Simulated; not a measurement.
SiS2, response to strain

Base system: SiS$_{2}$ (space group I-42d, No. 122; a = 5.6515 Å, c = 8.7188 Å). Axes: x, y, z lie along a, b, c of the conventional cell.

Strains are applied to the cell and any free atomic positions relax; under biaxial strain the out-of-plane vector relaxes too.

All numbers come from Kohn–Sham DFT with the PBE functional, run with PAW and 420 eV plane waves, no SOC, earlier PAW set.

Notes on the quantities. energy relative to the base: free energy F; pressure: mean of the normal stresses, compression positive.

| variant | energy relative to the base | band gap | pressure | volume per atom |
|---|---|---|---|---|
| base | 0 meV/atom | 3.27 eV | 0.00 GPa | 23.21 Å³ |
| biaxial strain −1.06 %, plane normal [001], relaxed out of plane | +0.4 meV/atom | [?] | [?] | 22.95 Å³ |
| biaxial strain +4.43 %, plane normal [001], relaxed out of plane | +6.9 meV/atom | 3.38 eV | -0.72 GPa | [?] |
| uniaxial strain ε_xx = −0.38 % | +0.1 meV/atom | [?] | 0.09 GPa | 23.12 Å³ |
| tensor shear ε_yz = −0.50 % | +0.2 meV/atom | 3.27 eV | 0.01 GPa | 23.21 Å³ |

### Question
What belongs in the blanks?

### Answer

- biaxial strain −1.06 %, plane normal [001], relaxed out of plane, band gap: 3.22 eV
- biaxial strain −1.06 %, plane normal [001], relaxed out of plane, pressure: 0.18 GPa
- biaxial strain +4.43 %, plane normal [001], relaxed out of plane, volume per atom: 24.28 Å³
- uniaxial strain ε_xx = −0.38 %, band gap: 3.26 eV

Whether these cells are dynamically stable was not tested.
